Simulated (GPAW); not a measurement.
**σxx against uniaxial strain in rock-salt SrTe (space group 225): C11 (GPAW, LDA)**

```
CELL_PARAMETERS angstrom
      0.00000     3.26731     3.26731
      3.21830     0.00000     3.26731
      3.21830     3.26731     0.00000
ATOMIC_POSITIONS crystal
  Sr 0.00000 0.00000 0.00000
  Te 0.50000 0.50000 0.50000
```

Method of the run: LDA (Perdew-Wang 92), GPAW PAW datasets LDA (gpaw-data 1.0.1) (plane waves; GPAW). Settings: mode = pw; ecut = 585 eV; xc = LDA; kpts = 10 10 10; mesh shift (steps) = 0 0 0; occupations.name = fermi-dirac; occupations.width = 0.01 eV; nbands = -8; convergence.density = 1e-06 e/electron; convergence.energy = 1e-06 eV/electron; convergence.bands = -6; symmetry.symmorphic = false; symmetry.tolerance = 0.0005; maxiter = 120. The cell above is the first row's. The rows stretch one cube axis (x) by the strain ε and hold the other two. Stress is positive in tension. In all rows fractional positions and the k mesh are held.

| ε (%) | σxx (GPa) |
|---|---|
| -1.5 | -1.55 |
| -1.0 | -0.98 |
| -0.5 | -0.46 |
| 0.0 | 0.04 |
| 0.5 | 0.50 |
| 1.0 | 0.94 |
| 1.5 | 1.34 |
| 2.0 | ? |

Task: Fit σxx against ε with a parabola, and predict the withheld value at ε = 2.0.

Result: Least squares gives σxx = 0.039 + 0.9621·ε - 0.0633·ε². Residuals (row less fit): -0.003, 0.006, -0.002, 0.001, -0.004, 0.002, 0.000; standard error 0.004 (degrees of freedom: 4). The slope at ε = 0, 0.9621 GPa per cent, gives C11 ≈ 100 × 0.9621 = 96 GPa, for the static lattice. At the withheld row, σxx = 0.039 + 0.9621 × 2.0 - 0.0633 × 2.0² = 1.710 GPa. The calculation gives 1.72 GPa, 0.010 GPa above the prediction (0.3 % of the range of σxx in the table). The row lies outside the fitted rows, so this is an extrapolation. From the scatter of the fitted rows alone, a prediction at this place has a standard error of 0.008 GPa, so the miss is 1.2 times that.

Carrying the step between the two nearest rows on in a straight line would have given 1.74, off by 0.02; series whose last step already gives the withheld value aren't shown. The reference cell has the volume at which an earlier scan in this program and functional put its minimum by a fit. The runs keep the symmetry of the cell, so they don't test it for distortions. The unstrained cell stands at a pressure of -0.04 GPa, and the constants belong to that pressure. By symmetry this strain leaves no force on the atoms; the largest in the rows is 0.000 eV/Å. Spin-orbit coupling is off. Cutoffs and mesh are single choices, not tested for convergence of this quantity. Series with a scatter that would blur these digits, or in which a gap closes, are not shown. Strain series were run only where this level's volume lies within 10 % of a first guess from the measured size.
